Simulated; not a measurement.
**MoTe2, response to strain**

Take MoTe2 (space group P6_3/mmc, No. 194; layered, stacked along the Cartesian z axis) as the base.

```yaml
crystal:
  lattice:
    - [3.49664, 0.00000, 0.00000]
    - [-1.74832, 3.02818, 0.00000]
    - [0.00000, 0.00000, 13.69593]
  atoms:
    - { symbol: Te, position: [0.66667, 0.33333, 0.38268] }
    - { symbol: Te, position: [0.33333, 0.66667, 0.88268] }
    - { symbol: Te, position: [0.33333, 0.66667, 0.61732] }
    - { symbol: Te, position: [0.66667, 0.33333, 0.11732] }
    - { symbol: Mo, position: [0.66667, 0.33333, 0.75000] }
    - { symbol: Mo, position: [0.33333, 0.66667, 0.25000] }
```

Cartesian axes are those of the cell as printed.

Strains are applied to the cell and any free atomic positions relax.

All numbers come from an electronic-structure code, PBE-D3(BJ), PAW, cutoff 420 eV, scalar-relativistic without spin-orbit coupling.

Notes on the quantities. energy relative to the base: free energy F; pressure: mean of the normal stresses, compression positive.

| case | gap character | energy relative to the base | smallest direct gap | pressure | volume per atom |
|---|---|---|---|---|---|
| base | – | 0 meV/atom | 1.03 eV | 0.0 kbar | 24.17 Å³ |
| uniaxial strain ε_xx = +0.60 % | indirect, Γ → Σ₀–Γ (44 % along) | +0.4 meV/atom | 1.05 eV | -3.5 kbar | 24.31 Å³ |
| uniaxial strain ε_xx = +1.20 % | indirect, Γ → Σ₀–Γ (44 % along) | +1.4 meV/atom | 1.03 eV | -6.9 kbar | 24.46 Å³ |
| uniaxial strain ε_xx = +1.80 % | indirect, Γ → k = (0.182, 0.182, 0) in the run's primitive reciprocal basis | +3.1 meV/atom | 1.01 eV | -10.2 kbar | 24.60 Å³ |
| uniaxial strain ε_xx = +2.40 % | indirect, Γ → k = (0.182, 0.182, 0) in the run's primitive reciprocal basis | +5.4 meV/atom | 0.99 eV | -13.3 kbar | 24.75 Å³ |
| uniaxial strain ε_xx = +3.00 % | indirect, Γ → k = (0.182, 0.182, 0) in the run's primitive reciprocal basis | +8.3 meV/atom | 0.97 eV | -16.3 kbar | 24.89 Å³ |

With Te present, leaving out spin-orbit coupling can change the band edges. Stability against distortions was not tested. The program warned that a D3 coordination switch lies within reach, so dispersion energies are less smooth here. k-point labels follow each cell's own Brillouin zone.
